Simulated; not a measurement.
Input for SnS2 alone, frozen as in the stack (SnS2 octahedral (1T)):

Input:
```yaml
crystal:
  lattice:
    - [3.664286627, 0.0, 0.0]
    - [-1.832143314, 3.173365306, 0.0]
    - [0.0, 0.0, 32.29]
  atoms:
    - { symbol: S, position: [0.666666667, 0.333333333, 0.272007363] }
    - { symbol: Sn, position: [0.0, 0.0, 0.318083513] }
    - { symbol: S, position: [0.333333333, 0.666666667, 0.404320134] }
  symmetry: { detect: true }
basis:
  ecutwfc: 420
  ecutrho_ratio: 4
  xc_grid: 2
kpoints:
  mp_grid: { grid: [15, 15, 1] }
hamiltonian:
  xc: pbe
  dispersion: d3bj
  pseudopotentials: { kind: paw }
scf:
  n_extra_bands: 8
  occupations: { method: fermi_dirac, width: 0.05 }
output:
  forces: true
  eigenstates:
    kpoints:
      - [0.0, 0.0, 0]
      - [0.333333, 0.333333, 0]
      - [-0.5, 0.0, 0]
      - [0.166667, 0.166667, 0]
    e_range: [-3, 3.5]
    localisation: true
  eigenvalues: true
efield:
  axis: 3
  dipole_correction: true
```

Method: PBE+D3(BJ) (plane waves to 420 eV, PAW). Spin–orbit coupling is left out. Its k-point mesh 15×15×1, Fermi–Dirac width 0.05 eV. A dipole correction is on.

Q: Write the closing report of this run, without the band table and long remarks, to eight decimals at most.

A: 
```
SCF converged after 8 iterations
Free energy (F): -7827.467510 eV
Harris-Foulkes:  -7827.467510 eV  (|F-HF|=2.40e-8)
Internal energy: -7827.431099 eV  (E = F + TS)
E sigma→0 (E₀):  -7827.449304 eV
Entropy (-TS):   -0.036410 eV (-12.137 meV/atom)
Fermi energy:    -3.650644 eV
Dipole field:    D = -0.040625 V/Å  (p = -0.084296 e·Å, saw-weighted, corrected)
Work function:   Φ+ = 6.7209 eV   Φ− = 5.4091 eV
Levels:          The Fermi level and band energies are counted from a zero that moves with the ramp; work functions are not
--- Per-component energies (eV) ---
  E_band       = -388.822167
  E_kinetic    = 391.514501
  E_local      = -21003.768024  (includes V_loc(G=0)·N_el)
  E_nonlocal   = 25.283469
  E_hartree    = 10413.193710
  E_xc         = -572.167327
  E_vxc        = -264.440667  (∫ρ·V_xc dr)
  E_paw        = -5335.731745  (= ΣΔE_a)
  E_vpaw       = -363.439904  (= ΣTr[D̂ρ^β])
  E_aug_tail   = 0.000003  (compensation charges beyond the density's cutoff)
  E_efield     = 0.001712  (sawtooth field / dipole correction)
  E_vefield    = -0.365346  (∫n·V_field dr)
  E_ewald      = 8254.845348
  E_disp       = -0.602746  (pairwise vdW)
  E_smearing   = -0.036410  (= −TS)
  E_closure    = 0.000000  (closes the sum)
  Σ components = -7827.467510   (vs F -7827.467510, Δ=0.00e0)
--- Forces (eV/Å), atoms counted from 1 ---
  atom   1  S     0.00000000     0.00000000     0.03058720
  atom   2  Sn     0.00000000     0.00000000     1.21723666
  atom   3  S     0.00000000    0.00000000    -1.24785302
  max |Σ_I F_I| component: 2.92e-5 eV/Å
```

Cost: around 24 core-seconds (rough).
